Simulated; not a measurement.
Input and output of a zone-centre phonon calculation for SrAlSiH (P3m1, 4 atoms in the cell).

Method of the run: LDA (PW92), default PAW files made with PBE (plane waves).

```
CELL_PARAMETERS angstrom
      4.25054     0.00000     0.00000
     -2.12527     3.68107     0.00000
      0.00000     0.00000     4.98960
ATOMIC_POSITIONS crystal
  Sr 0.00000 0.00000 0.00018
  Al 0.66667 0.33333 0.46043
  Si 0.33333 0.66667 0.55474
  H  0.66667 0.33333 0.10765
```

Reference input (self-consistent single point, DFT, LDA (PW92), plane waves, default PAW files made with PBE): basis.ecutwfc = 420 eV; kpoints.mp_grid.grid = 7 7 5; hamiltonian.xc = lda; hamiltonian.pseudopotentials = {kind: paw} (the program's default PAW files); scf.occupations.method = fermi_dirac; scf.occupations.width = 0.02 eV. This run's input differs from it in these lines:

Input:
```diff
@@ -13,3 +13,3 @@
 kpoints:
-  mp_grid: { grid: [7, 7, 5] }
+  mp_grid: { grid: [9, 9, 7] }
 hamiltonian:
@@ -18,7 +18,7 @@
 scf:
-  occupations: { method: fermi_dirac, width: 0.02 }
-output:
-  forces: true
-  eigenvalues: true
-  stress: true
+  occupations: { method: fixed }
+phonons:
+  method: dfpt
+  dielectric: true
+  rigid_motions: translations
```

The program printed (abridged):

```
SCF iter   1: F=—  HF=-4583.377414 eV  |F-HF|=—  |Δ(HF+E_count)|=         —  Δρ=6.63e-3  dr2=2.81e-2  ethr=1.77e-3  ⟨swp⟩=5.1  Hψ=12430  notcnv=0  defer=104
all-band conjugate gradients solve this SCF's bands
preconditioner: auto → Resta (q_TF=auto, 2.136 Å⁻¹)
SCF iter   2: F=—  HF=-4583.371122 eV  |F-HF|=—  |Δ(HF+E_count)|=   6.29e-3  Δρ=3.38e-3  dr2=8.14e-3  ethr=1.56e-4  ⟨swp⟩=1.8  Hψ=3563  notcnv=0  defer=312
   [... lines left out ...]
SCF iter   6: F=—  HF=-4583.368995 eV  |F-HF|=—  |Δ(HF+E_count)|=   2.96e-6  Δρ=1.35e-5  dr2=2.33e-7  ethr=1.49e-8  ⟨swp⟩=2.1  Hψ=2676  notcnv=0  defer=21
SCF iter   7: F=—  HF=-4583.368996 eV  |F-HF|=—  |Δ(HF+E_count)|=   1.57e-6  Δρ=2.79e-6  dr2=1.20e-8  ethr=1.29e-9  ⟨swp⟩=2.1  Hψ=2903  notcnv=0  defer=3
SCF iter   8: F=—  HF=-4583.368996 eV  |F-HF|=—  |Δ(HF+E_count)|=   2.99e-9  Δρ=6.43e-7  dr2=4.20e-10  ethr=6.64e-11  ⟨swp⟩=2.8  Hψ=3278  notcnv=0  defer=3
SCF iter   9: F=-4583.368996 eV  HF=-4583.368996 eV  |F-HF|=5.46e-12  |Δ(HF+E_count)|=  1.34e-10  Δρ=7.06e-8  dr2=6.91e-12  ethr=1.00e-12  ⟨swp⟩=10.1  Hψ=16077  notcnv=0
SCF 1 converged in 9 iterations: F = -4583.368996 eV  dr2 = 6.91e-12
DFPT response loops at Γ: preconditioner auto → Resta (q_TF=auto, 2.136 Å⁻¹)  ε∞=10.2 (no band partly filled) …
── the response to a field inside a basis, on 10×10×8 k-points: an SCF that follows is theirs, and a resumed run solves both again ──
Crystal: 4 atoms, lattice volume = 78.070 Å³
Bands: 10, of which v1, the nominal top of the filled ones, is band 9 counted from 1 (8 counted from 0)
k-points: 220 of 800 (irreducible under 2 space group operations, time reversal used)
Initial density: handed on by an earlier stage of this run
   [... lines left out ...]
WARN: field response: ε∞ stands inside a basis, on 10×10×8 points …
Free energy (F): -4583.368996 eV
Fermi energy:    6.378440 eV
   [... lines left out ...]
        144.04      1             0.8692
   [... 6 lines left out ...]
  optical modes at Γ + LO–TO along q̂ = [0.0000, 0.0000, 1.0000]:
      ω (cm⁻¹)  modes    IR ((D/Å)²/amu)
        136.60      2             2.9387
        175.21      1             4.0660
        237.45      1             1.2961
        390.48      2            23.6774
        772.43      2            82.9970
       1254.33      1            66.3085
```

The ground state converged in 9 iterations; with the second SCF, for the response to a field, the run took 12 in all.

Summary of the result:
- Free energy E − TS (on the zero of these files) = -4583.3690 eV
- Top of the valence band (on the code's own zero) = 6.38 eV
- Gap on the k-point mesh = 0.58 eV
- Zone-centre frequencies (cm⁻¹; negative means imaginary) = 0, 0, 0, 137, 137, 140, 233, 390, 390, 772, 772, 1194
- ε∞, solved on 10×10×8 k-points with its susceptibility summed on 14×14×12 (the program reads its error as about 0.08; xx, yy, zz) = 14.8, 14.8, 12.2
- Born charges from the same field response (mean of the diagonal, e) = Sr 2.20, Al 1.91, Si -2.63, H -1.47

The starting cell comes from a database of computed structures (which also holds hypothetical and non-ambient phases and stackings), without a prior relaxation at this level. Its lattice was rescaled by up to half a per cent. The frequencies listed for the zone centre hold no LO-TO term.

Cost on one core of a shared machine: roughly 7 min.
